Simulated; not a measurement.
AlPO4 (P2₁, No. 4, 12 atoms in the cell; start mp-5724; a measured phase of this formula has another space group)

All values below come from PBE0 (plane waves, PAW).

Settings: plane-wave cutoff 500 eV, 6×4×6 k mesh (along the axes of the cell as run), gaussian smearing 0.02 eV, scalar-relativistic PAW data made under PBE.

Cell (relaxed with PBEsol):

```xyz
12
Lattice="5.0434 0.0000 -0.0328 0.0000 8.4238 0.0000 -2.4788 0.0000 4.4739" Properties=species:S:1:pos:R:3 pbc="T T T"
Al     0.4209     7.8574     2.9742
Al     2.1436     3.6455     1.4669
P     -0.3633     4.7027     3.0126
P      2.9279     0.4908     1.4285
O      0.8339     3.8324     2.6033
O      1.7306     8.0443     1.8377
O      3.5430     4.5598     1.9614
O     -0.9784     0.3480     2.4797
O      0.0545     6.1690     3.0735
O      2.5100     1.9572     1.3675
O      0.9486     0.0309     4.5265
O      1.6160     4.2428    -0.0854
```

* **band gap**: 8.10 eV (on the SCF k mesh)

Note: cell and atoms aren't relaxed at this level (pressure -2.3 GPa).

Static lattice: no zero-point or thermal effects.

A start named mp-… is a Materials Project structure, which need not be a measured phase.
